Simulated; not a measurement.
Band structure of a (101) slab of In (cut from a parent of space group no. 139; 6 atoms in the cell).

```xyz
6
Lattice="3.3084 0.0000 0.0000 0.0000 6.0461 0.0000 0.0000 0.0000 21.4564" Properties=species:S:1:pos:R:3 pbc="T T T"
In     0.0000     5.7560     8.0000
In     1.6542     2.7330     8.0000
In     0.0000     3.9457    10.7282
In     1.6542     0.9227    10.7282
In     0.0000     2.1354    13.4564
In     1.6542     5.1584    13.4564
```

Method of the run: PBE, PAW files (plane waves).

Settings: basis.ecutwfc = 420 eV; kpoints.mp_grid.grid = 5 3 1; hamiltonian.xc = pbe; hamiltonian.pseudopotentials = {kind: paw} (the program's default PAW files); scf.occupations.method = fermi_dirac; scf.occupations.width = 0.1 eV; kpoints.band_path.npoints = 8.

The starting cell comes from a database of computed structures (which also holds hypothetical and non-ambient phases and stackings), without a prior relaxation at this level. The slab is cut from that crystal, and its faces are unrelaxed. Its lattice was rescaled in the plane by a random factor within 2.5 % of one.

Levels in eV from the Fermi level, bands 37 to 44:
```json
[
 {"point": "Γ", "37": "-2.49", "38": "-2.02", "39": "-1.20", "40": "-0.75", "41": "0.88", "42": "2.16", "43": "2.77", "44": "3.10"},
 {"point": "X", "37": "-0.51", "38": "-0.51", "39": "-0.36", "40": "-0.36", "41": "0.49", "42": "0.49", "43": "0.97", "44": "0.97"},
 {"point": "S", "37": "-2.45", "38": "-2.45", "39": "-0.72", "40": "-0.72", "41": "-0.69", "42": "-0.69", "43": "2.51", "44": "2.51"},
 {"point": "Y", "37": "-0.87", "38": "-0.87", "39": "1.30", "40": "1.30", "41": "2.04", "42": "2.04", "43": "2.68", "44": "2.68"}
]
```

Bands cross the Fermi level along this path, so the cell is metallic at this level.

Keys are those of the program.
